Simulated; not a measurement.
Polymorphs of GaN, PBE with spin-orbit coupling, rigid bands run with an electronic-structure code; geometry: cell and atoms relaxed with PBEsol.
- P6_3mc, primitive cell of 4: a = b = 3.1826 Å, c = 5.1854 Å, α = β = 90.00°, γ = 120.00°
- F-43m, primitive cell of 2: a = b = c = 3.1806 Å, α = β = γ = 60.00°

```tsv
Space group	volume per atom (Å³)	band gap	electron conductivity mass	hole conductivity mass	Seebeck coefficient, n-type 1e19 cm⁻³
P6_3mc	11.4	___	0.183 mₑ	1.56 mₑ	-106 μV/K
F-43m	11.4	1.75 eV	0.171 mₑ	0.98 mₑ	___
```

Question: Fill in the missing entries.

Answer: 
- P6_3mc, band gap: 1.93 eV
- F-43m, Seebeck coefficient, n-type 1e19 cm⁻³: -100 μV/K

Masses are for dilute carriers at 300 K, harmonic means over directions unless an axis is named. Seebeck coefficients are for the stated density at 300 K, with one relaxation time for all states and whether or not that doping can be reached.

GaN (F-43m) is not the form stable at room temperature and pressure; it is a metastable, high-pressure, high- or low-temperature or hypothetical form.
